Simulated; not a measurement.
KI: band gap against strain

KI (rock salt, Fm-3m, 42.978 Å³/atom at rest) under an equal strain ε in the (111) plane with the normal axis free, as in a coherent film. PBEsol in a plane-wave DFT program (PAW, default set), 420 eV, 8×8×8 Γ-centred mesh, Fermi-Dirac smearing 0.05 eV; ions are relaxed within the symmetry of each cell. Gaps are the smallest over the k-mesh and a band path, without spin-orbit coupling; in all rows the valence edge lies at Γ and the conduction edge at Γ.

Here s stands for strain and Eg for gap.

| strain (%) | gap (eV) |
|---|---|
| -2.50 | ? |
| -1.25 | 3.867 |
| -0.83 | 3.870 |
| -0.42 | 3.871 |
| 0.00 | 3.873 |

Fit Eg of the 4 rows that show it with a straight line. Means: s -0.62500, Eg 3.8703. About the means, the sum of products is 0.0039550 and the sum of squares of s is 0.86530; the slope is their ratio. Least squares gives Eg = 3.8731 + 0.00457·s. Residuals (row less fit): -0.0004, 0.0007, -0.0002, -0.0001; standard error 0.0006 (degrees of freedom: 2). Over these rows the gap moves by 0.46 ± 0.06 eV per unit strain.

### Question
What does the fit predict for Eg at s = -2.50, and how far is the calculated value from it?

### Answer
Eg = 3.8731 + 0.00457 × (-2.50) = 3.8617 eV. The calculation gives 3.854 eV, 0.0077 eV below the prediction (40.5 % of the range of Eg in the table). The row lies outside the fitted rows, so this is an extrapolation. The fitted rows scatter only by rounding.

One order more, fitted to all 7 runs of the series, follows each within 0.001, so the miss is the next term of a smooth law. Spin-orbit coupling is left out, which can shift this property for KI. Rows are the converged runs of the series near zero and its far end; series whose fitted rows scatter by over a few per cent of the range, as at a crossing or softening among them, aren't shown in this form. Most that stay on the fit to the last digits aren't either.
